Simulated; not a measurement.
Take Ti in the hcp (Mg type) structure (space group P6_3/mmc, No. 194; a = 2.940 Å, c = 4.654 Å; relaxed with 0.1 eV smearing) as the base. Axes: x lies along a and z along c of the hexagonal cell.

All numbers come from PBE (PAW; 420 eV plane waves; no spin-orbit coupling).

Now apply this change: uniaxial strain ε_xx = −2.00 %, all other strain components held at zero; the atoms relax in the strained cell.

Task: Predict the stress tensor and what it implies for the stiffness.

Result: Stress of the strained cell less that of the base (GPa, compression positive):
```
    3.5     0.0     0.0
    0.0     1.9     0.0
    0.0     0.0     1.5
```

Then −Δσ_ii/ε with ε = -0.0200 gives secant stiffness values (nonlinear terms included at this strain): C11 ≈ 175 GPa, C12 ≈ 95 GPa and C13 ≈ 76 GPa.

Whether these cells are dynamically stable was not tested. The final runs are not spin-polarised.
